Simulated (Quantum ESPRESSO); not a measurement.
Quantum ESPRESSO run on LaSi₂Pt₂ (I4/mmm, 5 atoms in the cell): self-consistent single point.

Computed with PBEsol, GBRV 1.5 ultrasoft (PBESOL) pseudopotentials (plane waves; Quantum ESPRESSO).

The change in words: lattice scaled by 0.98. Reference geometry:
```yaml
crystal:
  lattice:
    - [-2.12046, 2.12046, 4.90893]
    - [2.12046, -2.12046, 4.90893]
    - [2.12046, 2.12046, -4.90893]
  atoms:
    - { symbol: La, position: [0.00000, 0.00000, 0.00000] }
    - { symbol: Si, position: [0.25000, 0.75000, 0.50000] }
    - { symbol: Si, position: [0.75000, 0.25000, 0.50000] }
    - { symbol: Pt, position: [0.63737, 0.63737, 0.00000] }
    - { symbol: Pt, position: [0.36263, 0.36263, 0.00000] }
```

Reference input (self-consistent single point, DFT, PBEsol, plane waves, GBRV 1.5 ultrasoft (PBESOL) pseudopotentials): ecutwfc = 40 Ry; ecutrho = 320 Ry; occupations = smearing; smearing = gauss; degauss = 0.0099958 Ry; potentials = {La: la_pbesol_v1.uspp.F.UPF, Si: si_pbesol_v1.uspp.F.UPF, Pt: pt_pbesol_v1.4.uspp.F.UPF}; K_POINTS = automatic 9 9 9 0 0 0; conv_thr = 1e-10 Ry; mixing_beta = 0.3. This run's input differs from it in these lines:

```diff
@@ -27,11 +27,11 @@
 CELL_PARAMETERS {angstrom}
-  -2.12046000     2.12046000     4.90892900
-   2.12046000    -2.12046000     4.90892900
-   2.12046000     2.12046000    -4.90892900
+  -2.07805100     2.07805100     4.81075000
+   2.07805100    -2.07805100     4.81075000
+   2.07805100     2.07805100    -4.81075000
 ATOMIC_POSITIONS {angstrom}
 La    0.00000000    0.00000000    0.00000000
-Si    2.12046000    0.00000000    2.45446450
-Si    0.00000000    2.12046000    2.45446450
-Pt    0.00000000    0.00000000    6.25760815
-Pt    0.00000000    0.00000000    3.56024985
+Si    2.07805100    0.00000000    2.40537500
+Si    0.00000000    2.07805100    2.40537500
+Pt    0.00000000    0.00000000    6.13245545
+Pt    0.00000000    0.00000000    3.48904455
 K_POINTS {automatic}
```

Output (repeated stretches shortened):

```
     Self-consistent Calculation

     iteration #  1     ecut=    40.00 Ry     beta= 0.30

---- Real-time Memory Report at c_bands before calling an iterative solver
           541 MiB given to the printing process from OS
           144 MiB allocation reported by mallinfo(arena+hblkhd)
------------------

     negative rho (up, down):  3.904E-01 0.000E+00

     total energy              =    -541.15224465 Ry
     estimated scf accuracy    <       5.88902309 Ry

     iteration #  2     ecut=    40.00 Ry     beta= 0.30

---- Real-time Memory Report at c_bands before calling an iterative solver
   [... lines left out ...]
           186 MiB allocation reported by mallinfo(arena+hblkhd)
------------------
     c_bands:  1 eigenvalues not converged

     negative rho (up, down):  3.950E-01 0.000E+00

     total energy              =    -542.78846050 Ry
     estimated scf accuracy    <          2.6E-10 Ry

     iteration # 18     ecut=    40.00 Ry     beta= 0.30

---- Real-time Memory Report at c_bands before calling an iterative solver
           655 MiB given to the printing process from OS
           186 MiB allocation reported by mallinfo(arena+hblkhd)
------------------

     negative rho (up, down):  3.950E-01 0.000E+00
     End of self-consistent calculation

     the Fermi energy is    17.0444 ev

!    total energy              =    -542.78846051 Ry
     estimated scf accuracy    <          1.2E-11 Ry
     smearing contrib. (-TS)   =      -0.00084501 Ry
     internal energy E=F+TS    =    -542.78761549 Ry

     convergence has been achieved in  18 iterations

     negative rho (up, down):  3.950E-01 0.000E+00

     Forces acting on atoms (cartesian axes, Ry/au):

     atom    1 type  1   force =     0.00000000    0.00000000    0.00000000
     atom    2 type  2   force =     0.00000000    0.00000000    0.00000000
     atom    3 type  2   force =     0.00000000    0.00000000    0.00000000
     atom    4 type  3   force =     0.00000000    0.00000000   -0.02830094
     atom    5 type  3   force =     0.00000000    0.00000000    0.02830094

     Total force =     0.040024     Total SCF correction =     0.000000

     negative rho (up, down):  3.950E-01 0.000E+00
          total   stress  (Ry/bohr**3)                   (kbar)     P=      183.57
   0.00132295   0.00000000   0.00000000          194.61        0.00        0.00
   0.00000000   0.00132295   0.00000000            0.00      194.61        0.00
   0.00000000   0.00000000   0.00109766            0.00        0.00      161.47

   JOB DONE.
```

The run converged in 18 iterations. Against the reference run the free energy goes up by 77.8 meV/atom, the pressure goes from 5.55 to 18.36 GPa and the largest force goes from 0.252 to 0.728 eV/Å.

The starting cell comes from a database of computed structures (which also holds hypothetical and non-ambient phases and stackings), without a prior relaxation at this level. It is a hypothetical ordering, with Pt and Si swapped against the ThCr₂Si₂ type; real LaPt₂Si₂ has the CaBe₂Ge₂ type (P4/nmm). Its lattice was rescaled by a random factor within 2.5 % of one. For this run, on top of that: lattice scaled by 0.98. Spin-orbit coupling is off. Spin polarisation is off. With a pressure of about 18 GPa the cell is away from its equilibrium volume at this level.

Cost on one core of a shared machine: roughly 4 min.
